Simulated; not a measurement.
zinc blende CdTe, (001) cell, strained to CdTe +2.0% (held in plane at the lattice of CdTe strained by +2 %): strain +2.01 and +2.01 % in plane, -2.61 % along the normal after relaxing.

```
CELL_PARAMETERS angstrom
      4.77337     0.00000     0.00000
      0.00000     4.77337     0.00000
      0.00000     0.00000     6.44453
ATOMIC_POSITIONS crystal
  Cd 0.00000 0.00000 0.00000
  Te 0.50000 0.00000 0.25000
  Cd 0.50000 0.50000 0.50000
  Te 0.00000 0.50000 0.75000
```

Values marked by level come from PBE (plane waves to 420 eV, PAW); PBE with spin-orbit coupling (plane waves to 420 eV, PAW); HSE06 (plane waves to 420 eV, PAW); HSE06 with spin-orbit coupling (plane waves to 420 eV, PAW). Geometries and values that name no level are of the first. Values not marked SOC have no spin–orbit coupling. Its k-point mesh 7×7×5, Fermi–Dirac width 0.01 eV. HSE06 ran on meshes of its own (4×4×3); its edges and gaps are taken over the mesh and over extra points off it, mostly where PBE has its edges.

All levels ran on one geometry.

```csv
level,mesh,gap (eV),valence edge over the mean potential (eV),conduction edge (eV)
PBE,7×7×5,0.45,-0.18,0.28
HSE06,4×4×3,(withheld),(withheld),(withheld)
PBE+SOC,7×7×5,0.23,0.05,0.28
HSE06+SOC,4×4×3,(withheld),(withheld),(withheld)
```

Task: What belongs in the gaps?

Result: 
- HSE06, gap (eV): 1.28
- HSE06, valence edge over the mean potential (eV): -0.65
- HSE06, conduction edge (eV): 0.63
- HSE06+SOC, gap (eV): 1.02
- HSE06+SOC, valence edge over the mean potential (eV): -0.39
- HSE06+SOC, conduction edge (eV): 0.64
